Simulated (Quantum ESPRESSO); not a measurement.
Output of a Quantum ESPRESSO run (abridged):

```
     Message from routine setup:
     using ibrav=0 with symmetry is DISCOURAGED, use correct ibrav instead
     G-vector sticks info
     --------------------
     sticks:   dense  smooth     PW     G-vecs:    dense   smooth      PW
     Sum        2853    1429    421                81223    28755    4633

     bravais-lattice index     =            0
     lattice parameter (alat)  =       9.4648  a.u.
     unit-cell volume          =     601.5276 (a.u.)^3
     number of atoms/cell      =            6
     number of atomic types    =            3
     number of electrons       =        98.00
     number of Kohn-Sham states=           59
     kinetic-energy cutoff     =      50.0000  Ry
     charge density cutoff     =     400.0000  Ry
     scf convergence threshold =      1.0E-10
     mixing beta               =       0.7000
     number of iterations used =            8  plain     mixing
     Exchange-correlation= SLA  PZ   NOGX NOGC
                           (   1   1   0   0   0   0   0)

     crystal axes: (cart. coord. in units of alat)
               a(1) = (  -0.498654   0.504744   0.704683 )
               a(2) = (   0.498654  -0.504744   0.704683 )
               a(3) = (   0.498654   0.504744  -0.704683 )

     reciprocal axes: (cart. coord. in units 2 pi/alat)
               b(1) = (  0.000000  0.990601  0.709539 )
               b(2) = (  1.002700  0.000000  0.709539 )
               b(3) = (  1.002700  0.990601  0.000000 )

     ./mg_lda_v1.4.uspp.F.UPF
     Pseudo is Ultrasoft, Zval = 10.0
     Using radial grid of  821 points,  7 beta functions with:
     Q(r) pseudized with  8 coefficients,  rinner =    1.200   1.200   1.200
                                                       1.200   1.200

     ./zn_lda_v1.uspp.F.UPF
     Pseudo is Ultrasoft, Zval = 20.0
     Using radial grid of  943 points,  6 beta functions with:
     Q(r) pseudized with  8 coefficients,  rinner =    1.100   1.100   1.100
                                                       1.100   1.100

     ./cu_lda_v1.2.uspp.F.UPF
     Pseudo is Ultrasoft + core correction, Zval = 19.0
     Using radial grid of  867 points,  6 beta functions with:
     Q(r) pseudized with  8 coefficients,  rinner =    1.150   1.150   1.150
                                                       1.150   1.150

     atomic species   valence    mass     pseudopotential
     Mg               10.00    24.30500     Mg( 1.00)
     Zn               20.00    65.38000     Zn( 1.00)
     Cu               19.00    63.54600     Cu( 1.00)

      8 Sym. Ops., with inversion, found ( 4 have fractional translation)

   Cartesian axes

     site n.     atom                  positions (alat units)
         1        Mg     tau(   1) = (   0.4986537  -0.2523722   0.5259046  )
         2        Mg     tau(   2) = (   0.0000000   0.7571165   0.1787780  )
         3        Zn     tau(   3) = (   0.2493269   0.2523722   0.3523413  )
         4        Zn     tau(   4) = (  -0.2493269   0.2523722   0.3523413  )
         5        Cu     tau(   5) = (   0.0000000   0.0000000   0.7046826  )
         6        Cu     tau(   6) = (   0.4986537   0.0000000   0.0000000  )

     number of k points=    27  Methfessel-Paxton smearing, width (Ry)=  0.0147
                       cart. coord. in units 2pi/alat
        k(    1) = (   0.0000000   0.0000000   0.0000000), wk =   0.0160000
        k(    2) = (   0.2005400   0.1981201   0.0000000), wk =   0.0640000
        k(    3) = (   0.4010799   0.3962402   0.0000000), wk =   0.0640000
   [... 24 lines left out ...]

     Dense  grid:    81223 G-vectors     FFT dimensions: (  64,  64,  64)

     Smooth grid:    28755 G-vectors     FFT dimensions: (  48,  45,  48)

     Initial potential from superposition of free atoms

     starting charge      95.3994, renormalised to      98.0000

     Self-consistent Calculation

     iteration #  1     ecut=    50.00 Ry     beta= 0.70
     Davidson diagonalization with overlap
     ethr =  1.00E-02,  avg # of iterations =  5.9

     total energy              =   -1948.79450979 Ry
     estimated scf accuracy    <      39.80699138 Ry

     iteration #  2     ecut=    50.00 Ry     beta= 0.70
     Davidson diagonalization with overlap
     ethr =  1.00E-02,  avg # of iterations =  4.8

     total energy              =   -1948.01587264 Ry
     estimated scf accuracy    <     218.99788184 Ry

     iteration #  3     ecut=    50.00 Ry     beta= 0.70
     Davidson diagonalization with overlap
     ethr =  1.00E-02,  avg # of iterations =  4.1

     total energy              =   -1979.70953167 Ry
     estimated scf accuracy    <      41.91348144 Ry

   [... 12 blocks of this kind left out ...]

     iteration # 16     ecut=    50.00 Ry     beta= 0.70
     Davidson diagonalization with overlap
     ethr =  1.02E-11,  avg # of iterations =  3.6

     total energy              =   -1979.80101428 Ry
     estimated scf accuracy    <          6.1E-09 Ry

     iteration # 17     ecut=    50.00 Ry     beta= 0.70
     Davidson diagonalization with overlap
     ethr =  6.19E-12,  avg # of iterations =  2.0

     End of self-consistent calculation

          k = 0.0000 0.0000 0.0000 (  3603 PWs)   bands (ev):

  -114.1070-114.1033-100.6068-100.6012 -68.7577 -68.7182 -68.7139 -68.7104
   -68.6988 -68.6895 -63.5323 -63.5286 -58.4947 -58.4716 -58.4268 -58.4253
   -58.4211 -58.3773 -30.9806 -30.9745 -30.9687 -30.9681 -30.9603 -30.9523
   [... 5 lines left out ...]

          k = 0.2005 0.1981 0.0000 (  3602 PWs)   bands (ev):

  -114.1066-114.1036-100.6063-100.6017 -68.7537 -68.7215 -68.7136 -68.7105
   -68.6982 -68.6910 -63.5319 -63.5289 -58.4917 -58.4732 -58.4263 -58.4217
   -58.4216 -58.3825 -30.9802 -30.9760 -30.9694 -30.9674 -30.9587 -30.9529
   [... 5 lines left out ...]

   [... 25 blocks of this kind left out ...]

     the Fermi energy is    11.8208 ev

!    total energy              =   -1979.80101428 Ry
     estimated scf accuracy    <          1.5E-11 Ry
     smearing contrib. (-TS)   =      -0.00016474 Ry
     internal energy E=F+TS    =   -1979.80084954 Ry

     The total energy is F=E-TS. E is the sum of the following terms:
     one-electron contribution =   -1642.68393101 Ry
     hartree contribution      =     848.86257014 Ry
     xc contribution           =    -192.43723971 Ry
     ewald contribution        =    -993.54224897 Ry

     convergence has been achieved in  17 iterations

     Forces acting on atoms (cartesian axes, Ry/au):

     atom    1 type  1   force =     0.00000000    0.00000000   -0.00123209
     atom    2 type  1   force =     0.00000000    0.00000000    0.00123209
     atom    3 type  2   force =     0.00000000    0.00000000    0.00000000
     atom    4 type  2   force =    -0.00000000   -0.00000000   -0.00000000
     atom    5 type  3   force =     0.00000000    0.00000000    0.00000000
     atom    6 type  3   force =    -0.00000000   -0.00000000    0.00000000

     Total force =     0.001742     Total SCF correction =     0.000001

          total   stress  (Ry/bohr**3)                   (kbar)     P=      -55.26
  -0.00031308   0.00000000   0.00000000          -46.06        0.00        0.00
   0.00000000  -0.00040895  -0.00000000            0.00      -60.16       -0.00
   0.00000000   0.00000000  -0.00040491            0.00        0.00      -59.56

   JOB DONE.
```

Question: Reconstruct the input of this run.

Answer: Other spellings and defaults could give the same log, and not every line can be read from it. The input that was run (DFT, LDA (PZ), plane waves, GBRV 1.5 ultrasoft (LDA) pseudopotentials):

```fortran
&control
    calculation = 'scf'
    prefix = 'pwscf'
    outdir = './tmp'
    pseudo_dir = './'
    tprnfor = .true.
    tstress = .true.
/
&system
    ibrav = 0
    nat = 6
    ntyp = 3
    ecutwfc = 50
    ecutrho = 400
    occupations = 'smearing'
    smearing = 'methfessel-paxton'
    degauss = 0.0147
/
&electrons
    conv_thr = 1.0d-10
/
ATOMIC_SPECIES
Mg    24.3050  mg_lda_v1.4.uspp.F.UPF
Zn    65.3800  zn_lda_v1.uspp.F.UPF
Cu    63.5460  cu_lda_v1.2.uspp.F.UPF
ATOMIC_POSITIONS crystal
Mg    0.12315000    0.87315000    0.25000000
Mg    0.87685000    0.12685000    0.75000000
Zn    0.50000000    0.50000000    0.50000000
Zn    0.50000000    0.00000000    0.00000000
Cu    0.50000000    0.50000000    0.00000000
Cu    0.00000000    0.50000000    0.50000000
K_POINTS automatic
5 5 5  0 0 0
CELL_PARAMETERS angstrom
  -2.49753000     2.52803500     3.52943500
   2.49753000    -2.52803500     3.52943500
   2.49753000     2.52803500    -3.52943500
```

The starting cell comes from a database of computed structures (which also holds hypothetical and non-ambient phases and stackings), without a prior relaxation at this level. Spin polarisation is off. With a pressure of about -6 GPa the cell is away from its equilibrium volume at this level.
